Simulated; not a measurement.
Consider a 16-atom cell of Ga(P,As,Sb) started in the zinc blende structure, site fractions P 0.375, As 0.500, Sb 0.125, short-range order -0.12 among the nearest mixed sites (0 is random, a negative value favours unlike neighbours), space group Cm at the end. Its start:

```xyz
16
Lattice="-0.0091 5.7077 5.7074 5.6983 0.0000 5.6983 5.6968 5.6971 0.0015" Properties=species:S:1:pos:R:3 pbc="T T T"
Ga    -0.1201     0.0140     0.0033
Ga     2.8023     2.9961     0.0468
Ga     2.8458     0.0140     2.9692
Ga     5.6436     2.8892     2.9038
Ga     0.0497     2.8968     2.7994
Ga     2.8597     5.6001     2.7415
Ga     2.9077     2.7795     5.6398
Ga     5.8060     5.6001     5.6877
As     1.4340     1.3997     1.4152
P      4.2946     4.2720     1.4256
P      4.2757     1.4239     4.2718
P      7.1219     4.2720     4.2529
As     1.4145     4.2915     4.3101
Sb     4.2515     7.1279     4.2960
As     4.2373     4.2915     7.1330
As     7.1061     7.1558     7.1396
```

The mixing enthalpy is taken against the end members in the zinc blende type, relaxed in the same cell and mesh.

Values marked by level come from PBE (plane waves to 420 eV, PAW); HSE06 (plane waves to 420 eV, PAW). Geometries and values that name no level are of the first. No spin–orbit coupling; with elements this heavy it can move edges by tenths of an eV. Its k-point mesh 4×4×4, Fermi–Dirac width 0.01 eV. HSE06 ran on meshes of its own (3×3×3); its edges and gaps are taken over the mesh and over extra points off it, mostly where PBE has its edges.

| end member | weight | volume per atom (Å³) | PBE gap (eV) |
|---|---|---|---|
| GaP | 0.375 | 20.88 | 1.57 |
| GaAs | 0.500 | 23.70 | 0.16 |
| GaSb | 0.125 | 30.08 | 0.00 |

Problem. Predict the alloy's volume, bond lengths, mixing enthalpy and gap.

Solution. 
* **volume per atom**: 23.35 Å³
* **As–Ga bonds**: 2.483 Å on average, from 2.448 to 2.524 (16)
* **Ga–P bonds**: 2.432 Å on average, from 2.393 to 2.466 (12)
* **Ga–Sb bonds**: 2.581 Å on average, from 2.570 to 2.592 (4)
* **mixing enthalpy per site of the mixed sublattice**: 69 meV
* **departure of the mean lattice parameter from Vegard's line**: under 0.15 %, inside the noise of the relaxations
* **PBE gap over the mesh and listed points off it**: 0.11 eV
* **HSE06 gap (3×3×3 mesh)**: 0.89 eV
